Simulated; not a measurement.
# A computed series for Li2O: response to strain

Take Li2O in the anti-fluorite structure (space group Fm-3m, No. 225; a = 4.6261 Å) as the base. Axes: x, y, z lie along the cube axes.

Strains are applied to the cell and any free atomic positions relax; under biaxial strain the out-of-plane vector relaxes too; under stress the whole cell relaxes.

Level of theory: PBE, PAW, 420 eV (spin-orbit coupling left out).

Notes on the quantities. energy relative to the base: free energy F.

```tsv
variant	gap character	energy relative to the base	band gap	electron mass
base	indirect, Γ → X	0 meV/atom	4.98 eV	0.85 mₑ along k, 0.44 mₑ across (at X)
biaxial strain +1.98 %, plane normal [001], relaxed out of plane	indirect, Γ → M	+4.2 meV/atom	4.83 eV	0.85 mₑ along k, 0.45 mₑ across (at X)
biaxial strain +3.14 %, plane normal [001], relaxed out of plane	indirect, Γ → M	+10 meV/atom	4.75 eV	0.83 mₑ along k, 0.46 mₑ across (at X)
biaxial strain +0.83 %, plane normal [110], relaxed out of plane	indirect, Γ → T	+0.7 meV/atom	4.93 eV	0.86 mₑ along k, 0.44 mₑ across (at T)
isotropic strain −1.39 %	indirect, Γ → X	+3.7 meV/atom	5.06 eV	0.82 mₑ along k, 0.43 mₑ across (at X)
uniaxial strain ε_xx = +0.46 %	indirect, Γ → X	+0.1 meV/atom	4.97 eV	0.85 mₑ along k, 0.44 mₑ across (at X)
uniaxial strain ε_zz = +0.74 %	indirect, Γ → X	+0.3 meV/atom	4.95 eV	0.85 mₑ along k, 0.44 mₑ across (at X)
uniaxial stress, 5 GPa tension along z	indirect, Γ → X	+3.3 meV/atom	4.89 eV	0.85 mₑ along k, 0.44 mₑ across (at X)
tensor shear ε_yz = −2.16 %	indirect, Γ → X	+2.7 meV/atom	4.92 eV	0.86 mₑ along k, 0.44 mₑ across (at X)
tensor shear ε_xz = −0.65 %	indirect, Γ → X	+0.3 meV/atom	4.97 eV	0.85 mₑ along k, 0.44 mₑ across (at X)
```

A biaxial case was relaxed in a doubled cell and then solved in the primitive one. Effective masses come from finite differences of ±0.01 Å⁻¹. Along k means along the line from Γ to the band edge. Beyond what the load breaks, stability against distortions was not tested. k-point labels follow each cell's own Brillouin zone.
